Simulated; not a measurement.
Band offsets of GaAs less AlAs at a (001) junction, both in the zinc blende type on the lattice of AlAs, plain interfaces, from a 10/10 superlattice relaxed at PBE. Every level ran on that geometry; hybrids on coarser meshes.

Values marked by level come from PBE (plane waves to 420 eV, PAW); HSE06 (plane waves to 420 eV, PAW); HSE06 with spin-orbit coupling (plane waves to 420 eV, PAW). Geometries and values that name no level are of the first. Values not marked SOC have no spin–orbit coupling; PBE gaps are too small against experiment. Its k-point mesh 8×8×1, Fermi–Dirac width 0.01 eV. HSE06 ran on meshes of its own (5×5×4, 4×4×1, 4×4×3); its edges and gaps are taken over the mesh and over extra points off it, mostly where PBE has its edges.

```tsv
level	valence offset (eV)	conduction offset (eV)	alignment
PBE	+0.47	-0.85	type I
HSE06 edges, PBE line-up	?	?	?
HSE06	?	?	–
HSE06+SOC	?	?	?
```

**Question.** What belongs in the gaps?

**Answer.** 
- HSE06 edges, PBE line-up, valence offset (eV): +0.51
- HSE06 edges, PBE line-up, conduction offset (eV): -0.59
- HSE06 edges, PBE line-up, alignment: type I
- HSE06, valence offset (eV): +0.53
- HSE06, conduction offset (eV): -0.57
- HSE06+SOC, valence offset (eV): +0.54
- HSE06+SOC, conduction offset (eV): -0.56
- HSE06+SOC, alignment: type I

Against the last row, PBE's valence offset differs by -0.07 eV and its conduction offset by -0.29 eV (PBE less that row).
